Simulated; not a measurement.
The parent structure is Os in the hcp (Mg type) structure (space group P6_3/mmc, No. 194; a = 2.7543 Å, c = 4.3474 Å; relaxed with 0.1 eV smearing). Axes: x lies along a and z along c of the hexagonal cell.

Method: PBE, PAW, 420 eV (spin-orbit coupling left out).

Now apply this change: a pure shear with ε_xz = ε_zx = 0.0143; the atoms relax in the strained cell.

Problem. Estimate the effect on the stress.

Solution. The stress (xx, yy, zz, yz, xz, xy; compression positive) comes out as (0.2, 0.1, 0.6, 0.0, -7.2, 0.0) GPa.

Stability against distortions was not tested. All final runs are without spin polarisation.
